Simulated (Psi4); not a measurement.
Psi4 1.11, PBE0/def2-svp: O=C1C[C@@H]([SiH2][SiH3])[C@@H]1[SiH3], 20 atoms. The geometry is a generated start, not checked to be a minimum at this level.

- task: gradient
- method: pbe0
- basis: def2-svp
- memory: 7 GB
- scf_type: df (default)
- guess: auto, which took SAD (default)
- diis_max_vecs: 10 (default)
- scf_initial_accelerator: adiis (default)
- e_convergence: 1e-08 (default)
- d_convergence: 1e-08 (default)
- basis functions (reference run): 184
- grid points (reference run): 3564085

```xyz
20

O     -2.8087    -1.9686     0.7765
C     -1.7631    -1.3556     0.7567
C     -0.7305    -0.9841     1.8391
C     -0.1139     0.0005     0.8030
Si     1.8100    -0.1425     0.6362
Si     2.5737     1.2923    -0.9998
C     -0.9371    -0.6693    -0.3467
Si    -1.9919     0.5118    -1.4159
H     -0.1224    -1.8416     2.1435
H     -1.1653    -0.5099     2.7230
H     -0.3817     1.0419     1.0234
H      2.1546    -1.5505     0.3050
H      2.4280     0.1870     1.9475
H      4.0538     1.2191    -1.1225
H      1.9609     0.9251    -2.3041
H      2.1795     2.6881    -0.6714
H     -0.3998    -1.3998    -0.9619
H     -1.0801     1.3567    -2.2280
H     -2.8803    -0.2284    -2.3449
H     -2.7857     1.4276    -0.5586
```
Charge 0, spin multiplicity 1.

Differences are taken against the run with dft_radial_points = 200, dft_spherical_points = 974, dft_pruning_scheme = none (default); no run here is proven converged. One run each, on a shared machine, so no times are given.

Settings tried, all else as in the reference:
- dft_radial_points = 75 (default), dft_spherical_points = 302 (default), dft_pruning_scheme = robust
- dft_radial_points = 50, dft_spherical_points = 194
- dft_radial_points = 75 (default), dft_spherical_points = 434
- dft_radial_points = 75 (default), dft_spherical_points = 302 (default)
- dft_radial_points = 99, dft_spherical_points = 590, dft_pruning_scheme = treutler
- dft_radial_points = 35, dft_spherical_points = 110
- dft_radial_points = 150, dft_spherical_points = 770
- dft_radial_points = 25, dft_spherical_points = 50
- dft_radial_points = 99, dft_spherical_points = 590
- dft_radial_points = 75 (default), dft_spherical_points = 302 (default), dft_pruning_scheme = treutler

Task: Which of these stay within 1.0 meV/atom in energy, 10 meV/Å in forces (largest component) of the reference run?

Result: Within it: dft_radial_points = 150, dft_spherical_points = 770; dft_radial_points = 99, dft_spherical_points = 590; dft_radial_points = 75 (default), dft_spherical_points = 434; dft_radial_points = 75 (default), dft_spherical_points = 302 (default), dft_pruning_scheme = robust; dft_radial_points = 75 (default), dft_spherical_points = 302 (default); dft_radial_points = 50, dft_spherical_points = 194. At the edge (between 0.75 and 1.33 times the tolerance): dft_radial_points = 99, dft_spherical_points = 590, dft_pruning_scheme = treutler; dft_radial_points = 75 (default), dft_spherical_points = 302 (default), dft_pruning_scheme = treutler. Outside: dft_radial_points = 35, dft_spherical_points = 110; dft_radial_points = 25, dft_spherical_points = 50.

| setting | grid points | energy against the reference | difference in forces (largest component) |
|---|---|---|---|
| the reference | 3564085 | — | — |
| dft_radial_points = 150, dft_spherical_points = 770 | 2127447 | under 0.001 meV/atom | 0.049 meV/Å |
| dft_radial_points = 99, dft_spherical_points = 590 | 1079961 | +0.0014 meV/atom | 0.11 meV/Å |
| dft_radial_points = 75 (default), dft_spherical_points = 434 | 604854 | −0.0010 meV/atom | 0.37 meV/Å |
| dft_radial_points = 75 (default), dft_spherical_points = 302 (default), dft_pruning_scheme = robust | 286506 | +0.010 meV/atom | 1.1 meV/Å |
| dft_radial_points = 75 (default), dft_spherical_points = 302 (default) | 421178 | +0.010 meV/atom | 1.1 meV/Å |
| dft_radial_points = 50, dft_spherical_points = 194 | 183534 | −0.18 meV/atom | 5.3 meV/Å |
| dft_radial_points = 99, dft_spherical_points = 590, dft_pruning_scheme = treutler | 553311 | −0.0038 meV/atom | 12 meV/Å |
| dft_radial_points = 75 (default), dft_spherical_points = 302 (default), dft_pruning_scheme = treutler | 228426 | +0.0081 meV/atom | 12 meV/Å |
| dft_radial_points = 35, dft_spherical_points = 110 | 73205 | −1.4 meV/atom | 20 meV/Å |
| dft_radial_points = 25, dft_spherical_points = 50 | 23840 | +30 meV/atom | 120 meV/Å |

Total energies are compared; such shifts often cancel in part in energy differences. The gradients leave out the derivatives of the grid weights. Also tried and not ranked: dft_radial_points = 99, dft_spherical_points = 590, dft_pruning_scheme = robust (same energy as a listed run). The tolerance is a choice made for this comparison.
